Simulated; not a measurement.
Base system: AlN in the zinc blende structure (space group F-43m, No. 216; a = 4.378 Å). Axes: x, y, z lie along the cube axes.

Method: DFT with PBEsol, PAW potentials and a 420 eV plane-wave cutoff, without spin-orbit coupling.

Strains are applied to the cell and any free atomic positions relax.

One change was made to it. Results:

The energy increases by 0.8 meV/atom; the band gap decreases by 0.05 eV (3.19 eV → 3.14 eV); the valence-band top at Γ (three highest levels, from the VBM) comes out as 0.00, -0.05, -0.10 eV.

Q: Which of these changes matches the shifts?
(A) tensor shear ε_xy = +0.57 %
(B) tensor shear ε_xy = +1.14 %
(C) tensor shear ε_xy = +2.00 %
(D) tensor shear ε_xy = +1.71 %
(E) tensor shear ε_xy = +1.43 %

A: A, tensor shear ε_xy = +0.57 %. For comparison, the band gap in the other runs: tensor shear ε_xy = +1.71 % gives 3.01 eV; tensor shear ε_xy = +1.14 % gives 3.08 eV; tensor shear ε_xy = +1.43 % gives 3.04 eV; tensor shear ε_xy = +2.00 % gives 2.97 eV.

No phonon test of stability was made. This is not the structure that AlN has at room temperature and ambient pressure.
